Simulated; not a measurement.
H on the 1x1 (101) surface of tetragonal ZrO2 (a metastable polymorph) (cut with top plane O), one in a 2x1 cell, energies for each (46.4 Å²). Energies are against ½ H2(g), without zero-point or thermal terms; each row is named by its start (#2, #3: further inequivalent places of a kind).

Host crystal: tetragonal ZrO2, with a band gap (PBE, scalar-relativistic without spin-orbit coupling).

The numbers are results of PBE (plane waves to 420 eV, PAW), not measurements.

Set-up: 37 atoms, 7.6 Å thick at the start under the adsorbate (thin: gaps and levels are the slab's own); mesh 3x3x1; 0.01 eV smearing; dipole correction on; 16 atoms held, the rest relaxed; each run with such symmetry as its start has; spin-polarised, no spin-orbit, no U, no dispersion correction.

A negative adsorption energy means that the adsorbate is more stable on the surface than in its reference. Starts that drift may end in the same place. Heights count from the host atoms within 0.3 Å of the top one. Moments of ungapped slabs depend on the mesh.

| starting site | E_ads (eV) | height (Å) | nearest host atom (Å) | bonded to | change of the vacuum step (eV) | lateral drift (Å) | moment (μB) |
|---|---|---|---|---|---|---|---|
| top O | 0.94 | 0.97 | O 0.97 | O | -0.92 | 0.2 | 1.0 |
| top O #2 (the adsorbate broke or entered a bond of the host) | 1.25 | 0.94 | O 0.97 | O | -0.88 | 0.5 | 0.8 |
| top Zr | 2.19 | 1.43 | O 1.84 | Zr | 0.14 | 0.6 | 1.0 |
| over Zr at depth 1.0 Å | 2.14 | 1.33 | Zr 2.21 | Zr | 0.01 | 0.4 | 1.0 |
| over O at depth 1.5 Å (the adsorbate is not bonded to the surface) | 2.26 | 2.47 | O 3.18 | none within bonding distance | -0.02 | 0.0 | 1.0 |
| hollow beside Zr | 2.19 | 1.42 | O 1.84 | Zr | 0.13 | 0.9 | 1.0 |
| hollow O-O-O-Zr-Zr over O at depth 1.8 Å | 2.14 | 1.30 | Zr 2.21 | Zr | 0.02 | 1.5 | 1.0 |
| bridge O-Zr (span 2.0 Å) (the adsorbate broke or entered a bond of the host) | 1.10 | 0.80 | O 0.97 | O | -0.59 | 1.0 | 1.0 |
| bridge O-O (span 4.1 Å) | 0.94 | 0.97 | O 0.97 | O | -0.93 | 2.3 | 1.0 |
